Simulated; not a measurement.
Substrate model: Si(100) 2x1 dimer surface, one row of 4 dimers, 5 layers, bottom layer H-capped and fixed, every top atom capped by H; cell 7.7 x 15.3 Å; one H replaced by OH; about 5 Å thick over the host's atoms, 24 atoms held; the lower dihydride is canted and the layers over it are shifted sideways by a few tenths of an Å, alike in all states. Method: PBE-D3(BJ) (plane waves to 420 eV, PAW). k mesh 2 x 1 x 1. Some slab states were started with spin and the others were run without it. Slab thickness, cell and mesh are as stated and are not converged limits. No zero-point or entropy terms are included. Each state was relaxed from one prepared geometry.

One SiH2Cl2 a cell is brought to Si(100)-2x1:H with one OH. Relaxed result near the molecule:

```
atom    x (Å)   y (Å)   z (Å)
------  -----  ------  ------
H(61)   8.828  12.146   9.011
H(62)   4.620  12.175   8.978
H(64)   4.471   8.765   9.806
Si(a0)  5.237  11.392  11.708
Cl(a1)  3.465  10.407  11.295
Cl(a2)  6.776  10.538  10.660
H(a3)   5.502  11.223  13.157
H(a4)   5.084  12.809  11.304
```

Task: What is the adsorption energy against the free SiH2Cl2 and the slab before, and how much of it is dispersion?

Result: -0.36 eV (negative: bound); the D3 term gives -0.33 eV of it. Its closest contacts to the rest of the cell: Cl(a1)...H(64) 2.43 Å, H(a4)...H(62) 2.46 Å, Si(a0)...H(62) 2.91 Å.
